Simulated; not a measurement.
Start from MgSe in the rock salt structure (space group Fm-3m, No. 225; a = 5.391 Å). Axes: x, y, z lie along the cube axes.

Level of theory: Kohn–Sham DFT with the LDA functional, run with PAW and 420 eV plane waves, without spin-orbit coupling.

Base values:

- Smallest direct gap = 2.60 eV
- Valley order = X along ⟨100⟩ 1.72 eV; Γ 2.60 eV
- Pressure = 0.00 GPa

Perturbation: tensor shear ε_xy = +0.29 % (engineering shear γ = 0.0058), atoms relaxed at fixed cell.

Problem. What happens to the smallest direct gap, valley order and pressure?

Solution. The smallest direct gap falls by 0.03 eV to 2.57 eV; the valley order (the lowest conduction-band minima on the path, energy above the VBM, named in the base's zone) becomes X along [001] 1.69 eV; X along [100] 1.69 eV; Γ 2.57 eV (base: X along ⟨100⟩ 1.72 eV; Γ 2.60 eV); the pressure (mean of the normal stresses, compression positive) stays 0.00 GPa.

The cells carry an imposed strain or load. No phonon test of stability was made.
